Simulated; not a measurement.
# CdSe: response to strain

Start from CdSe in the wurtzite structure (space group P6_3mc, No. 186; a = 4.248 Å, c = 6.941 Å).

Strains are applied to the cell and any free atomic positions relax.

Calculations: LDA, PAW, 420 eV (no spin-orbit coupling).

Candidates:
(a) isotropic strain +0.60 %
(b) isotropic strain +2.40 %
(c) isotropic strain +1.20 %
(d) isotropic strain +1.80 %
(e) isotropic strain +3.00 %

Notes on the quantities. energy relative to the base: free energy F.

### Question
Order them by energy relative to the base, lowest first.

### Answer
(a) isotropic strain +0.60 % (+1.5 meV/atom), (c) isotropic strain +1.20 % (+6.0 meV/atom), (d) isotropic strain +1.80 % (+13 meV/atom), (b) isotropic strain +2.40 % (+23 meV/atom), (e) isotropic strain +3.00 % (+35 meV/atom)

No phonon test of stability was made.
